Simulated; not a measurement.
# Response to strain in CaF2

Start from CaF2 in the fluorite structure (space group Fm-3m, No. 225; a = 5.511 Å). Axes: x, y, z lie along the cube axes.

Strains are applied to the cell and any free atomic positions relax; under biaxial strain the out-of-plane vector relaxes too.

Levels (PAW): PBE (420 eV, no SOC); r2SCAN (500 eV, without spin-orbit coupling).

The base cell above is that of PBE; each level relaxes its own structures.

Notes on the quantities. energy relative to the base: free energy F.

```tsv
case	energy relative to the base, PBE	energy relative to the base, r2SCAN
biaxial strain −4.89 %, plane normal [001], relaxed out of plane	+39 meV/atom	+42 meV/atom
biaxial strain −0.29 %, plane normal [001], relaxed out of plane	+0.1 meV/atom	+0.1 meV/atom
biaxial strain +4.95 %, plane normal [001], relaxed out of plane	+34 meV/atom	+36 meV/atom
biaxial strain +1.17 %, plane normal [110], relaxed out of plane	+1.5 meV/atom	+1.7 meV/atom
biaxial strain +1.74 %, plane normal [111], relaxed out of plane	+2.9 meV/atom	(withheld)
biaxial strain +4.53 %, plane normal [111], relaxed out of plane	+19 meV/atom	(withheld)
isotropic strain −5.95 %	+133 meV/atom	(withheld)
isotropic strain −2.10 %	+14 meV/atom	(withheld)
uniaxial strain ε_xx = −4.70 %	+16 meV/atom	+17 meV/atom
strain tensor (xx, yy, zz, yz, xz, xy) = (+1.10, +1.52, −1.26, −0.77, −1.47, −1.22) %	+4.8 meV/atom	+5.4 meV/atom
strain tensor (xx, yy, zz, yz, xz, xy) = (−1.62, +1.76, +2.10, −0.31, −1.29, −0.17) %	+6.6 meV/atom	(withheld)
strain tensor (xx, yy, zz, yz, xz, xy) = (+1.30, +0.68, +0.76, −0.61, −1.29, +0.20) %	+3.4 meV/atom	(withheld)
```

Some entries are withheld; estimate them.


- biaxial strain +1.74 %, plane normal [111], relaxed out of plane, energy relative to the base, r2SCAN: +3.4 meV/atom
- biaxial strain +4.53 %, plane normal [111], relaxed out of plane, energy relative to the base, r2SCAN: +22 meV/atom
- isotropic strain −5.95 %, energy relative to the base, r2SCAN: +148 meV/atom
- isotropic strain −2.10 %, energy relative to the base, r2SCAN: +16 meV/atom
- strain tensor (xx, yy, zz, yz, xz, xy) = (−1.62, +1.76, +2.10, −0.31, −1.29, −0.17) %, energy relative to the base, r2SCAN: +7.1 meV/atom
- strain tensor (xx, yy, zz, yz, xz, xy) = (+1.30, +0.68, +0.76, −0.61, −1.29, +0.20) %, energy relative to the base, r2SCAN: +3.9 meV/atom

The two levels differ by at most about 15 meV/atom. They put the cases in the same order.

A biaxial case was relaxed in a doubled cell and then solved in the primitive one. Stability against distortions was not tested.
